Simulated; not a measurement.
Start of a relaxation of (BaZrO3)1/(SrHfO3)4 cubic perovskite (001) superlattice on BaZrO3 (SrHfO3 held in this type, which need not be the stable form; untilted, as the cell's symmetry holds it, where a distortion can lie lower):

```
CELL_PARAMETERS angstrom
      4.22725     0.00000     0.00000
      0.00000     4.22725     0.00000
      0.00000     0.00000    20.39225
ATOMIC_POSITIONS crystal
  Ba 0.00000 0.00000 0.00000
  O  0.50000 0.50000 0.00000
  Zr 0.50000 0.50000 0.10365
  O  0.50000 0.00000 0.10365
  O  0.00000 0.50000 0.10365
  Sr 0.00000 0.00000 0.20502
  O  0.50000 0.50000 0.20502
  Hf 0.50000 0.50000 0.30410
  O  0.50000 0.00000 0.30410
  O  0.00000 0.50000 0.30410
  Sr 0.00000 0.00000 0.40319
  O  0.50000 0.50000 0.40319
  Hf 0.50000 0.50000 0.50228
  O  0.50000 0.00000 0.50228
  O  0.00000 0.50000 0.50228
  Sr 0.00000 0.00000 0.60137
  O  0.50000 0.50000 0.60137
  Hf 0.50000 0.50000 0.70046
  O  0.50000 0.00000 0.70046
  O  0.00000 0.50000 0.70046
  Sr 0.00000 0.00000 0.79954
  O  0.50000 0.50000 0.79954
  Hf 0.50000 0.50000 0.89863
  O  0.50000 0.00000 0.89863
  O  0.00000 0.50000 0.89863
```

Calculation: PBE (plane waves to 420 eV, PAW). Scalar-relativistic, without spin–orbit coupling. Its k-point mesh 6×6×1, Fermi–Dirac width 0.01 eV.

Held fixed: cell quantities a, b, angles; free forces relaxed under 0.02 eV/Å.

Question: What does it relax into, and how much energy is released?

Answer: The energy falls by 0.120 eV, and the end has space group P4mm, which the start had and the run cannot lower.

```
CELL_PARAMETERS angstrom
      4.22725     0.00000     0.00000
      0.00000     4.22725     0.00000
      0.00000     0.00000    20.69744
ATOMIC_POSITIONS crystal
  Ba 0.00000 0.00000 0.00156
  O  0.50000 0.50000 0.00121
  Zr 0.50000 0.50000 0.10367
  O  0.50000 0.00000 0.10482
  O  0.00000 0.50000 0.10482
  Sr 0.00000 0.00000 0.20349
  O  0.50000 0.50000 0.20338
  Hf 0.50000 0.50000 0.30300
  O  0.50000 0.00000 0.30286
  O  0.00000 0.50000 0.30286
  Sr 0.00000 0.00000 0.40263
  O  0.50000 0.50000 0.40244
  Hf 0.50000 0.50000 0.50197
  O  0.50000 0.00000 0.50186
  O  0.00000 0.50000 0.50186
  Sr 0.00000 0.00000 0.60166
  O  0.50000 0.50000 0.60144
  Hf 0.50000 0.50000 0.70094
  O  0.50000 0.00000 0.70082
  O  0.00000 0.50000 0.70082
  Sr 0.00000 0.00000 0.80058
  O  0.50000 0.50000 0.80045
  Hf 0.50000 0.50000 0.89964
  O  0.50000 0.00000 0.89841
  O  0.00000 0.50000 0.89841
```
